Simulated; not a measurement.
**Li2S: transverse stress against strain**

Li2S (antifluorite, Fm-3m, 15.479 Å³/atom at rest, cube axes along x, y and z) under a strain ε along a cube axis (axis z), the other axes held. PBE in a plane-wave DFT program (PAW, default set), 420 eV, 10×10×10 Γ-centred mesh, Fermi-Dirac smearing 0.05 eV; ions are relaxed within the symmetry of each cell. Stress is positive for a compressed cell.

Here s stands for strain and y for stress xx.

```
strain (%)  stress xx (GPa)
----------  ---------------
-3.00                     ?
-1.50                  0.30
-1.00                  0.20
-0.50                  0.10
0.00                   0.00
0.50                  -0.09
1.00                  -0.18
1.50                  -0.27
```

Fit y of the 7 rows that show it with a straight line. Means: s 0, y 0.009. About the means, the sum of products is -1.3300 and the sum of squares of s is 7.0000; the slope is their ratio. Least squares gives y = 0.009 - 0.1900·s. Residuals (row less fit): 0.006, 0.001, -0.004, -0.009, -0.004, 0.001, 0.006; standard error 0.006 (degrees of freedom: 5). The slope gives the elastic constant C12 = 19.0 ± 0.2 GPa.

Task: What does the fit predict for y at s = -3.00, and how far is the calculated value from it?

Result: y = 0.009 - 0.1900 × (-3.0) = 0.579 GPa. The calculation gives 0.64 GPa, 0.061 GPa above the prediction (6.7 % of the range of y in the table with this row filled in). The row lies outside the fitted rows, so this is an extrapolation. From the scatter of the fitted rows alone, a prediction at this place has a standard error of about 0.009 GPa, so the miss is over six times that.

One order more, fitted to all 13 runs of the series, follows each within 0.01, so the miss is the next term of a smooth law. Rows are the converged runs of the series near zero and its far end; series whose fitted rows scatter by over a few per cent of the range, as at a crossing or softening among them, aren't shown in this form. Most that stay on the fit to the last digits aren't either.
